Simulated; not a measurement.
Time series of an NVE run of MoS2 (2H layers), cell Mo32S64, with the crystal as the starting point [in the run: it stayed crystalline; density 4.99 g/cm³]. These are PBE + D3(BJ) (plane waves, PAW) values and carry that method's errors. Free energies are counted from the first row's. On the run's last frame a denser k-mesh moved the forces by 0.015 eV/Å rms, the static pressure by -0.40 GPa and the free energy by -16 meV/atom, which is about how far such values are converged.

```csv
t (fs),F − F0 (eV),E_kin (eV),P (GPa),gap at the supercell's Γ (eV)
0.0,0.000,3.677,0.04,0.90
32.0,0.285,3.392,-0.07,0.87
64.0,-0.254,3.929,-0.45,0.88
96.0,-0.163,3.839,0.10,0.88
128.0,0.529,3.149,-0.22,0.86
160.0,-0.166,3.842,-0.21,0.89
192.0,-0.136,3.812,0.06,0.89
224.0,0.311,3.367,-0.47,0.88
256.0,-0.386,4.061,0.10,0.90
288.0,0.118,3.557,-0.30,0.89
320.0,0.190,3.487,-0.29,0.89
352.0,-0.182,3.859,0.21,0.87
384.0,-0.109,3.785,-0.59,0.90
416.0,0.128,3.548,0.11,0.89
448.0,-0.189,3.865,-0.17,0.88
480.0,0.206,3.471,-0.38,0.87
512.0,0.305,3.372,0.28,0.91
544.0,-0.583,4.257,-0.60,0.90
576.0,0.145,3.532,0.00,0.89
608.0,0.214,3.463,0.01,0.90
640.0,-0.096,3.772,-0.51,0.86
672.0,0.012,3.664,0.25,0.87
704.0,-0.217,3.892,-0.44,0.89
736.0,0.137,3.540,-0.16,0.88
768.0,-0.120,3.796,0.05,0.90
800.0,0.288,3.389,-0.44,0.87
832.0,-0.113,3.788,0.07,0.86
864.0,-0.264,3.939,-0.27,0.88
896.0,0.202,3.475,-0.24,0.85
928.0,-0.159,3.834,0.09,0.89
960.0,0.157,3.519,-0.48,0.87
992.0,0.013,3.664,0.09,0.89
1024.0,-0.151,3.827,-0.15,0.88
1056.0,0.036,3.640,-0.43,0.88
1088.0,0.082,3.595,0.27,0.88
1120.0,0.027,3.650,-0.47,0.88
1152.0,-0.105,3.781,-0.02,0.87
1184.0,0.031,3.645,-0.01,0.87
1216.0,0.348,3.329,-0.45,0.91
1248.0,-0.146,3.821,0.19,0.90
1280.0,-0.182,3.857,-0.45,0.90
1312.0,0.342,3.336,-0.07,0.87
1344.0,-0.058,3.735,0.06,0.91
1376.0,-0.105,3.780,-0.50,0.89
1408.0,0.146,3.530,0.06,0.89
1440.0,0.013,3.664,-0.15,0.90
1472.0,-0.331,4.006,-0.42,0.88
1504.0,0.281,3.395,0.19,0.90
1536.0,0.187,3.489,-0.40,0.88
1568.0,-0.073,3.749,-0.05,0.87
1600.0,0.022,3.654,-0.04,0.90
1632.0,-0.089,3.765,-0.48,0.88
1664.0,0.025,3.651,0.20,0.87
1696.0,0.176,3.500,-0.41,0.89
1728.0,0.098,3.579,-0.10,0.88
1760.0,-0.052,3.728,0.09,0.89
1792.0,0.134,3.542,-0.49,0.85
1824.0,-0.244,3.919,0.10,0.89
1856.0,0.348,3.329,-0.21,0.90
1888.0,0.160,3.516,-0.32,0.89
1920.0,-0.648,4.321,0.12,0.91
1952.0,0.166,3.510,-0.50,0.85
```

Question: Estimate the mean temperature and pressure of the run and judge its energy conservation.

Answer: With 3N − 3 = 285 degrees of freedom, T = 2⟨E_kin⟩/((3N − 3)k_B) = 300 K over all steps; mean pressure -0.16 ± 0.01 GPa; F + E_kin drifts by 0.00 meV/atom per ps, negligible against the kinetic energy of 38 meV/atom. The gap at the supercell's Γ point averages 0.88 eV.
